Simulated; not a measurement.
The (111)A surface of zinc-blende InP, In-terminated, I on every top atom (bottom of the slab: 3 H on 4 bottom sites)

Calculation: PBE (plane waves to 420 eV, PAW).

Set-up: 39 atoms, 15.4 Å thick at the start with caps and adatoms; mesh 3x3x1; 0.025 eV smearing; dipole correction on; 8 atoms held, the rest relaxed; start symmetry kept, larger cells not searched; spin-polarised, ending with about 0.3 μB a cell, a value that depends on the mesh; orders that need a larger cell were not tried, no spin-orbit, no U. The slab shows no gap on its mesh. It is one candidate, not shown to be the stable structure of the face.

```
Property                                                        Value
-----------------------------  --------------------------------------
work function of the top face                                 5.84 eV
energy released by relaxation                                 0.52 eV
cost                           about 29 core-minutes (a rough figure)
```
